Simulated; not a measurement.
# Point defects in MoS2

Base system: a 21-atom supercell of MoS$_{2}$ in the 3R-MoS2 type structure (space group R3m, No. 160; a = 3.116 Å, c = 17.356 Å (hexagonal axes); layered, stacked along the Cartesian z axis) at its relaxed geometry.

One neutral defect a cell, atoms relaxed at fixed cell.

All numbers come from DFT with PBEsol-D3(BJ), PAW potentials and a 420 eV plane-wave cutoff, no spin-orbit coupling.

```csv
change,largest displacement of a host atom from its site in the perfect cell,pressure,gap of the supercell
perfect supercell,–,0.0 GPa,0.59 eV
"Mo interstitial (started 2.07 Å from the nearest host atom), symmetric start",0.10 Å,4.6 GPa,zero
Mo vacancy,0.05 Å,-1.3 GPa,zero
W on a Mo site,?,0.2 GPa,?
Li interstitial (started 2.07 Å from the nearest host atom),0.05 Å,1.8 GPa,zero
```

Some entries are withheld; estimate them.


- W on a Mo site, largest displacement of a host atom from its site in the perfect cell: 0.01 Å
- W on a Mo site, gap of the supercell: 0.61 eV

Other magnetic orders, which the real material may have, were not ruled out. The cell is small, so the values are those of an ordered compound at a high defect concentration; dilute-limit values will differ. A case with no gap was solved on a k-mesh chosen for an insulator, which is coarse for it. Defects with a symmetric start kept the site's symmetry and may sit on a saddle; the others started slightly shaken. With W present, leaving out spin-orbit coupling can change the band edges. Starting moments died away, wholly or in part, for Mo interstitial (started 2.07 Å from the nearest host atom), Mo vacancy, W on a Mo site and Li interstitial (started 2.07 Å from the nearest host atom); another magnetic solution may exist. Gaps under 0.05 eV are given as zero. Gaps are read off the supercell's 4×4×4 k-mesh, which misses the exact band edges: the perfect crystal's gap is 0.50 eV when its primitive cell is sampled more densely, so a shift of a few hundredths of an eV between rows means little.
